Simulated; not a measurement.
Take CaO in the rock salt structure (space group Fm-3m, No. 225; a = 4.767 Å) as the base.

Levels (PAW): PBEsol (420 eV, spin-orbit coupling left out); HSE06 (420 eV, no spin-orbit coupling).

Its gap is 3.54 eV with PBEsol and 5.31 eV with HSE06.

Modification: every lattice vector is shortened by 2.76 %; the atoms relax in the strained cell.

With PBEsol the gap becomes 3.48 eV.

Task: If the HSE06 correction stayed the same, what would the HSE06 gap be, and what does the HSE06 run give?

Result: A rigid correction of +1.77 eV gives 5.25 eV. The HSE06 run gives 5.28 eV. The rigid correction lands close because the strain hardly moves the gap, but it misses the strain's own effect: compression lowers the HSE06 gap only about half as much as the PBEsol gap.

Single points use the geometry relaxed with PBEsol. HSE06 was sampled on its mesh, a few special points and the semilocal edge points, so its gap is an upper bound. Whether these cells are dynamically stable was not tested. The base started in Cmce and relaxed to Fm-3m at this level.
